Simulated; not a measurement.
**Rb2TiCl6 (Fm-3m, No. 225, 9 atoms in the cell; start COD 1010193)**

Method: r²SCAN (plane waves, PAW).

Settings: plane-wave cutoff 560 eV, 6×6×6 k mesh, Fermi–Dirac smearing 0.01 eV, no spin polarisation, scalar-relativistic PAW data made under PBE.

Cell (relaxed at this level):

```
Rb2TiCl6
1.0
    0.00000     5.00366     5.00366
    5.00366     0.00000     5.00366
    5.00366     5.00366     0.00000
Rb Ti Cl
2 1 6
Direct
  0.75000   0.75000   0.75000
  0.25000   0.25000   0.25000
  0.00000   0.00000   0.00000
  0.76508   0.76508   0.23492
  0.23492   0.23492   0.76508
  0.76508   0.23492   0.76508
  0.23492   0.76508   0.23492
  0.23492   0.76508   0.76508
  0.76508   0.23492   0.23492
```

| Property | Result |
|---|---|
| band gap | 2.45 eV |
| smallest direct gap on the k points sampled | 2.47 eV |
| direct gap at Γ | 2.50 eV |

Note: the relaxation could not lower the start's symmetry, so a distorted cell can lie lower.

Spin–orbit coupling is not included.

Computed values are for the static lattice.
